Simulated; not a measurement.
Amorphous silicon (Si$_{64}$)

A CHGNet melt-quench gave the starting glass, which DFT then relaxed. The hot cell started wider than the set density and was brought back towards it in steps. It is the lowest in DFT energy of 2 quenches. It is a model cell: composition and starting density were chosen by hand, and all elements were melted together. No dispersion term was used. It was annealed in between by ab initio MD, 121 steps of 2.0 fs from 1045 K.

These are PBE, scalar-relativistic without spin-orbit coupling (plane waves to 420 eV, PAW) values and carry that method's errors. Geometry, pressure, stress and energy are those of the PBE run. Its sampling: a 2×2×2 Γ-centred mesh; Fermi-Dirac width 0.05 eV; no spin polarisation. The levels at the Fermi energy are partly filled. A closed spacing in one fast-quenched cell at PBE doesn't show the material to be a metal.

* **Number of atoms in the cell**: 64
* **Density (volume relaxed, without dispersion)**: 2.38 g/cm³
* **Volume per atom**: 19.60 Å³
* **Pressure on a 2×2×2 Γ-centred mesh**: 0.20 GPa
* **Largest force and stress component on that mesh (the relaxation ran on one k-point at (1/4, 1/4, 1/4))**: 0.25 eV/Å and 0.7 GPa
* **Energy relative to silicon (lowest mix at this level among the phases computed, not always the ambient ones)**: 0.318 eV/atom
* **Gap on a 2×2×2 Γ-centred mesh (PBE)**: within the smearing (under twice its width)

Cut-offs for bonds: Si-Si 2.68 Å.

```yaml
Mean coordination of Si: 4.09 (58 with 4, 6 with 5)
Mean Si-Si bond: 2.402 Å (spread 0.060 Å, 131 counted)
Bond angle at Si: mean 107.6°, spread 18.4°
```

Its density started from a set value of 2.36 g/cm³. Cooling (nominally 150 K/ps over its main leg) ran many orders faster than in experiment, which tends to leave more defects and strain. Values belong to this one cell and scatter from quench to quench. Volume and shape were free in the relaxation. Stress components on the final sampling reach 0.7 GPa. On a 2×2×2 Γ-centred mesh force components of up to 0.25 eV/Å stay, since the relaxation ran on one k-point at (1/4, 1/4, 1/4).
